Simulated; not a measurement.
Reference: Mo (Pm-3m), PBEsol, rigid bands (plane waves, PAW, scalar-relativistic); axes and stresses refer to this cell.

```
CELL_PARAMETERS angstrom
      2.57359     0.00000     0.00000
      0.00000     2.57359     0.00000
      0.00000     0.00000     2.57359
ATOMIC_POSITIONS crystal
  Mo 0.00000 0.00000 0.00000
```

* **Drude plasma energy**: 11.1 eV
* **resistivity times mean free path**: 3.5 ×10⁻¹⁶ Ω·m²
* **root-mean-square Fermi velocity**: 8.1 ×10⁵ m/s

Question: Change: functional r2SCAN on the same cell. What happens to Drude plasma energy, resistivity times mean free path, root-mean-square Fermi velocity?

Answer: Drude plasma energy moves little, to 11.3 eV; resistivity times mean free path goes to 3.6 ×10⁻¹⁶ Ω·m², a move of 3 % that is about as large as the two runs' mesh errors together, so it is not resolved; root-mean-square Fermi velocity goes up to 8.8 ×10⁵ m/s.

Metals at this level; values at 300 K, both spins, means over directions. As a rough test of the mesh, the Fermi surface's area from every second k point differs by up to 3 %. The product of resistivity and mean free path takes one path for all states. Spin-orbit coupling is left out unless a row names it. 

Mo (Pm-3m) is not the form stable at room temperature and pressure; it is a metastable, high-pressure, high- or low-temperature or hypothetical form.
